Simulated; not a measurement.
Adsorption energy and surface dipole of O on the 1x1 (110) surface of zinc-blende InP (cut with top plane In + P), one in a 2x1 cell, started at the site 'top P', worked from the runs' numbers; total energies count from the potentials' own zero.

Host crystal: zinc-blende InP, with a band gap (PBE, scalar-relativistic without spin-orbit coupling).

Level of theory: PBE (plane waves to 420 eV, PAW).

Model: 21-atom slab, 8.9 Å thick at the start under the adsorbate (thin: gaps and levels are the slab's own), 3x4x1 mesh, Fermi-Dirac 0.01 eV, dipole correction, 8 atoms held, the rest relaxed; symmetry of the start imposed; spin-polarised, no spin-orbit, no U, no dispersion correction. The starting moment vanished. It is one chosen start, not shown to be the lowest state of the adsorbate.

```json
[
 {"quantity": "slab with the adsorbate", "value": "-64103.025 eV"},
 {"quantity": "clean slab, same cell and mesh", "value": "-63536.356 eV"},
 {"quantity": "reference, ½ O2(g)", "value": "-564.968 eV"},
 {"quantity": "area of the cell", "value": "50.24 Å²"},
 {"quantity": "change of the step from the bottom to the top vacuum level", "value": "0.777 eV"}
]
```

**Question.** What is the adsorption energy against this reference?

**Answer.** E(slab + adsorbate) − E(slab) − E(reference) = -1.70 eV, so in this state the adsorbate is more stable than in the reference, at a coverage of 1.99 a nm².

**Question.** What dipole does adsorption add to the slab along the outward normal (Helmholtz relation, ε₀ = 0.005526 e/(V·Å))?

**Answer.** p = −ε₀·A·ΔV = -0.216 e·Å = -1.04 D; its negative end points to the vacuum, which raises the vacuum level.
